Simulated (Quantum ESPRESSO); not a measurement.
Output of a Quantum ESPRESSO run (abridged):

```
     file Mg.pbe-n-kjpaw_psl.0.3.0.UPF: wavefunction(s)  3S renormalized

     Message from routine setup:
     using ibrav=0 with symmetry is DISCOURAGED, use correct ibrav instead
     G-vector sticks info
     --------------------
     sticks:   dense  smooth     PW     G-vecs:    dense   smooth      PW
     Sum        2211    1105    379                78147    27633    5503

     bravais-lattice index     =            0
     lattice parameter (alat)  =      14.3679  a.u.
     unit-cell volume          =     808.2070 (a.u.)^3
     number of atoms/cell      =            6
     number of atomic types    =            2
     number of electrons       =        16.00
     number of Kohn-Sham states=           12
     kinetic-energy cutoff     =      40.0000  Ry
     charge density cutoff     =     320.0000  Ry
     scf convergence threshold =      1.0E-11
     mixing beta               =       0.7000
     number of iterations used =            8  plain     mixing
     Exchange-correlation= PBESOL
                           (   1   4  10   8   0   0   0)

     crystal axes: (cart. coord. in units of alat)
               a(1) = (   0.216399  -0.976305   0.000000 )
               a(2) = (   0.216399   0.976305   0.000000 )
               a(3) = (   0.000000   0.000000   0.644874 )

     reciprocal axes: (cart. coord. in units 2 pi/alat)
               b(1) = (  2.310544 -0.512135  0.000000 )
               b(2) = (  2.310544  0.512135 -0.000000 )
               b(3) = ( -0.000000  0.000000  1.550691 )

     ./li_pbe_v1.4.uspp.F.UPF
     Pseudo is Ultrasoft, Zval =  3.0
     Using radial grid of  751 points,  5 beta functions with:
     Q(r) pseudized with 10 coefficients,  rinner =    1.150   1.150   1.150

     ./Mg.pbe-n-kjpaw_psl.0.3.0.UPF
     Pseudo is Projector augmented-wave + core cor, Zval =  2.0
     Shape of augmentation charge: PSQ
     Using radial grid of 1129 points,  4 beta functions with:
   [... lines left out ...]
         6        Mg     tau(   6) = (   0.2163992   0.8260321   0.1612184  )

   Crystallographic axes

     site n.     atom                  positions (cryst. coord.)
         1        Li     tau(   1) = (  0.5921900  0.4078100  0.7500000  )
         2        Li     tau(   2) = (  0.4078100  0.5921900  0.2500000  )
         3        Li     tau(   3) = (  0.2531800  0.7468200  0.7500000  )
         4        Li     tau(   4) = (  0.7468200  0.2531800  0.2500000  )
         5        Mg     tau(   5) = (  0.9230400  0.0769600  0.7500000  )
         6        Mg     tau(   6) = (  0.0769600  0.9230400  0.2500000  )

     number of k points=    84  Fermi-Dirac smearing, width (Ry)=  0.0100
                       cart. coord. in units 2pi/alat
        k(    1) = (   0.0000000   0.0000000   0.0000000), wk =   0.0052083
        k(    2) = (   0.0000000   0.0000000   0.2584485), wk =   0.0104167
        k(    3) = (   0.0000000   0.0000000   0.5168970), wk =   0.0104167
   [... 81 lines left out ...]

     Dense  grid:    78147 G-vectors     FFT dimensions: (  81,  81,  54)

     Smooth grid:    27633 G-vectors     FFT dimensions: (  60,  60,  40)

     Initial potential from superposition of free atoms

     starting charge      14.1952, renormalised to      16.0000
     Self-consistent Calculation

     iteration #  1     ecut=    40.00 Ry     beta= 0.70
     Davidson diagonalization with overlap

---- Real-time Memory Report at c_bands before calling an iterative solver
           134 MiB given to the printing process from OS
           110 MiB allocation reported by mallinfo(arena+hblkhd)
------------------
     ethr =  1.00E-02,  avg # of iterations =  2.4

     total energy              =    -122.93789476 Ry
     estimated scf accuracy    <       0.49175007 Ry

     iteration #  2     ecut=    40.00 Ry     beta= 0.70
     Davidson diagonalization with overlap

---- Real-time Memory Report at c_bands before calling an iterative solver
           189 MiB given to the printing process from OS
           126 MiB allocation reported by mallinfo(arena+hblkhd)
------------------
     ethr =  3.07E-03,  avg # of iterations =  2.4

     total energy              =    -122.87248466 Ry
     estimated scf accuracy    <       0.66321212 Ry

     iteration #  3     ecut=    40.00 Ry     beta= 0.70
   [... lines left out ...]

---- Real-time Memory Report at c_bands before calling an iterative solver
           201 MiB given to the printing process from OS
           132 MiB allocation reported by mallinfo(arena+hblkhd)
------------------
     c_bands:  1 eigenvalues not converged
     c_bands:  3 eigenvalues not converged
     c_bands:  5 eigenvalues not converged
     c_bands:  4 eigenvalues not converged
     c_bands:  4 eigenvalues not converged
     c_bands:  2 eigenvalues not converged
     ethr =  1.51E-12,  avg # of iterations = 11.8

     total energy              =    -123.04143696 Ry
     estimated scf accuracy    <          1.5E-11 Ry

     iteration # 12     ecut=    40.00 Ry     beta= 0.70
     Davidson diagonalization with overlap

---- Real-time Memory Report at c_bands before calling an iterative solver
           203 MiB given to the printing process from OS
           132 MiB allocation reported by mallinfo(arena+hblkhd)
------------------
     c_bands:  3 eigenvalues not converged
     ethr =  1.00E-13,  avg # of iterations =  9.0
     End of self-consistent calculation

          k = 0.0000 0.0000 0.0000 (  3469 PWs)   bands (ev):

   -43.8045 -43.7859 -43.6135 -43.6128  -3.1859  -0.9124  -0.2384   1.5428
     3.6388   4.1132   4.2446   5.2484

     occupation numbers
     1.0000   1.0000   1.0000   1.0000   1.0000   1.0000   1.0000   0.9673
     0.0000   0.0000   0.0000   0.0000

          k = 0.0000 0.0000 0.2584 (  3453 PWs)   bands (ev):

   -43.8033 -43.7871 -43.6134 -43.6128  -3.0422  -0.8719  -0.0973   0.7898
     3.0209   3.2123   4.8849   6.5238

     occupation numbers
     1.0000   1.0000   1.0000   1.0000   1.0000   1.0000   1.0000   0.9999
     0.0006   0.0001   0.0000   0.0000

   [... 82 blocks of this kind left out ...]

     the Fermi energy is     2.0033 ev

!    total energy              =    -123.04143696 Ry
     estimated scf accuracy    <          3.4E-13 Ry
     smearing contrib. (-TS)   =      -0.01292144 Ry
     internal energy E=F+TS    =    -123.02851552 Ry

     The total energy is F=E-TS. E is the sum of the following terms:
     one-electron contribution =     -37.11082776 Ry
     hartree contribution      =      15.54575136 Ry
     xc contribution           =     -16.31023782 Ry
     ewald contribution        =     -24.26109259 Ry
     one-center paw contrib.   =     -60.89210872 Ry
      -> PAW hartree energy AE =       1.59749080 Ry
      -> PAW hartree energy PS =      -1.59352188 Ry
      -> PAW xc energy AE      =     -63.49526451 Ry
      -> PAW xc energy PS      =       2.59918687 Ry
      -> total E_H with PAW    =      15.54972028 Ry
      -> total E_XC with PAW   =     -77.20631545 Ry

     convergence has been achieved in  12 iterations

     Forces acting on atoms (cartesian axes, Ry/au):

     atom    1 type  1   force =     0.00000000    0.00158355    0.00000000
     atom    2 type  1   force =     0.00000000   -0.00158355    0.00000000
     atom    3 type  1   force =     0.00000000    0.00044778    0.00000000
     atom    4 type  1   force =     0.00000000   -0.00044778    0.00000000
     atom    5 type  2   force =     0.00000000   -0.00040878   -0.00000000
     atom    6 type  2   force =     0.00000000    0.00040878   -0.00000000

     Total force =     0.002398     Total SCF correction =     0.000000

          total   stress  (Ry/bohr**3)                   (kbar)     P=        1.17
   0.00003827  -0.00000000   0.00000000            5.63       -0.00        0.00
   0.00000000  -0.00001713   0.00000000            0.00       -2.52        0.00
   0.00000000   0.00000000   0.00000266            0.00        0.00        0.39

   JOB DONE.
```

Question: What input produced this log?

Answer: Other spellings and defaults could give the same log, and not every line can be read from it. The input that was run (DFT, PBEsol, plane waves, SSSP 1.1.2 efficiency (PBE) pseudopotentials):

```fortran
&CONTROL
   calculation = 'scf',
   prefix = 'li2mg',
   outdir = './tmp',
   pseudo_dir = './',
   verbosity = 'high',
   tprnfor = .true.,
   tstress = .true.,
/
&SYSTEM
   ibrav = 0,
   nat = 6,
   ntyp = 2,
   ecutwfc = 40,
   ecutrho = 320,
   occupations = 'smearing',
   smearing = 'fermi-dirac',
   degauss = 0.0099958,
   input_dft = 'pbesol',
/
&ELECTRONS
   conv_thr = 1.0e-11,
/
ATOMIC_SPECIES
Li     6.9400  li_pbe_v1.4.uspp.F.UPF
Mg    24.3050  Mg.pbe-n-kjpaw_psl.0.3.0.UPF
ATOMIC_POSITIONS {bohr}
Li    3.1091947387   -2.5863753540    6.9490946024
Li    3.1091947387    2.5863753540    2.3163648675
Li    3.1091947387    6.9244946836    6.9490946024
Li    3.1091947387   -6.9244946836    2.3163648675
Mg    3.1091947387  -11.8683179279    6.9490946024
Mg    3.1091947387   11.8683179279    2.3163648675
K_POINTS {automatic}
8 8 6  0 0 0
CELL_PARAMETERS {bohr}
   3.1091947387   -14.0274181258     0.0000000000
   3.1091947387    14.0274181258     0.0000000000
   0.0000000000     0.0000000000     9.2654594699
```

The starting cell comes from a database of computed structures (which also holds hypothetical and non-ambient phases and stackings), without a prior relaxation at this level.
